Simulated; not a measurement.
Functionals compared on the (111) surface of beta tin in its 1x1 cell, outermost plane spacing 0.64 Å in the ideal cut, in the program (plane waves, PAW). The structure was relaxed with PBE, which rearranged the surface strongly (the second to fourth atomic planes merged into nearly one), so the work functions aren't those of the ideal cut; the other rows are single points on it. Cutoff 420 eV (500 eV for r2SCAN).

Model: 17-atom slab, 10.2 Å thick at the start (thin: gaps and levels are the slab's own), 6x6x1 mesh, Fermi-Dirac 0.1 eV, dipole correction, all atoms relaxed; held to the start's symmetry, so lower structures may exist; no spin, no spin-orbit, no U. These notes are the PBE run's.

```tsv
functional	work function of the top face (eV)	rough cost of the single point
PBE	4.08	–
LDA	4.34	roughly 4 core-minutes
PBEsol	4.16	around 5 core-minutes (rough)
RPBE	3.97	roughly 5 core-minutes
r2SCAN	4.21	around 9 core-minutes (rough)
```

The program is a first-principles code.
